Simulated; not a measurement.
# Effective masses and thermopower of BAs (I-4m2)

```yaml
crystal:
  lattice:
    - [0.00000, 2.36750, 2.47555]
    - [2.36750, 0.00000, 2.47555]
    - [2.36750, 2.36750, 0.00000]
  atoms:
    - { symbol: B, position: [0.00000, 0.00000, 0.00000] }
    - { symbol: As, position: [0.25000, 0.25000, 0.25000] }
```

Computed with PBE with spin-orbit coupling, rigid bands (plane waves, PAW). Condition of this run: uniaxial stress along [001] of -9.6 GPa (compression positive) (the target of the relaxation). Cell: cell and atoms relaxed with PBEsol, then loaded as said.

```json
{
 "band_gap": "0.80 eV",
 "electron conductivity mass (300 K, dilute)": "0.37 (x), 0.37 (y), 0.23 (z) mₑ",
 "hole conductivity mass (300 K, dilute)": "0.31 (x), 0.31 (y), 0.25 (z) mₑ",
 "effective density of states N_c (300 K)": "2.3e19 cm⁻³",
 "effective density of states N_v (300 K)": "4.0e18 cm⁻³",
 "density_of_states_mass_electrons": "0.95 mₑ",
 "density_of_states_mass_holes": "0.30 mₑ",
 "Seebeck coefficient, n-type 1e19 cm⁻³, 300 K": "-290 μV/K",
 "best n-type power factor at 300 K for τ = 10 fs (best axis; densities from 1e16 to 1e21 cm⁻³ tried, whether or not they can be reached)": "16.1 μW/(cm·K²) at 1e20 cm⁻³",
 "Seebeck coefficient, p-type 1e19 cm⁻³, 300 K": "203 μV/K",
 "best p-type power factor at 300 K for τ = 10 fs (best axis; densities from 1e16 to 1e21 cm⁻³ tried, whether or not they can be reached)": "6.8 μW/(cm·K²) at 1e20 cm⁻³"
}
```

Rigid bands; masses and Seebeck coefficients take one relaxation time τ for all states and one kind of carrier; polarons and phonon drag are left out. Geometry: cell and atoms relaxed with PBEsol.
